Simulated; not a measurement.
Start of a relaxation of polar orthorhombic HfO2 strained to alpha cristobalite (strained as in a stack):

```yaml
crystal:
  lattice:
    - [5.08305, 0.00000, 0.00000]
    - [0.00000, 5.08305, 0.00000]
    - [0.00000, 0.00000, 5.12405]
  atoms:
    - { symbol: Hf, position: [0.46740, 0.74099, 0.26630] }
    - { symbol: Hf, position: [0.03260, 0.24099, 0.26630] }
    - { symbol: Hf, position: [0.53260, 0.24099, 0.73370] }
    - { symbol: Hf, position: [0.96740, 0.74099, 0.73370] }
    - { symbol: O, position: [0.13460, 0.88417, 0.06760] }
    - { symbol: O, position: [0.36540, 0.38417, 0.06760] }
    - { symbol: O, position: [0.86540, 0.38417, 0.93240] }
    - { symbol: O, position: [0.63460, 0.88417, 0.93240] }
    - { symbol: O, position: [0.72919, 0.49084, 0.46279] }
    - { symbol: O, position: [0.77081, 0.99084, 0.46279] }
    - { symbol: O, position: [0.27081, 0.99084, 0.53721] }
    - { symbol: O, position: [0.22920, 0.49084, 0.53721] }
```

These are PBE (plane waves to 420 eV, PAW) values and carry that method's errors. Scalar-relativistic, without spin–orbit coupling. Its k-point mesh 5×5×5, Fermi–Dirac width 0.01 eV.

Held fixed: cell quantities a, b, gamma; free forces relaxed under 0.02 eV/Å.

Q: What does it relax into, and how much energy is released?

A: The energy falls by 0.043 eV, and the end has space group Pca2_1, which the start had and the run cannot lower.

```yaml
crystal:
  lattice:
    - [5.08305, 0.00000, 0.00000]
    - [0.00000, 5.08305, 0.00000]
    - [0.00000, 0.00000, 5.14974]
  atoms:
    - { symbol: Hf, position: [0.46957, 0.74328, 0.26606] }
    - { symbol: Hf, position: [0.03043, 0.24328, 0.26606] }
    - { symbol: Hf, position: [0.53043, 0.24328, 0.73394] }
    - { symbol: Hf, position: [0.96957, 0.74328, 0.73394] }
    - { symbol: O, position: [0.13038, 0.88273, 0.07241] }
    - { symbol: O, position: [0.36962, 0.38273, 0.07241] }
    - { symbol: O, position: [0.86962, 0.38273, 0.92759] }
    - { symbol: O, position: [0.63038, 0.88273, 0.92759] }
    - { symbol: O, position: [0.73764, 0.48998, 0.46129] }
    - { symbol: O, position: [0.76236, 0.98998, 0.46129] }
    - { symbol: O, position: [0.26236, 0.98998, 0.53871] }
    - { symbol: O, position: [0.23764, 0.48998, 0.53871] }
```
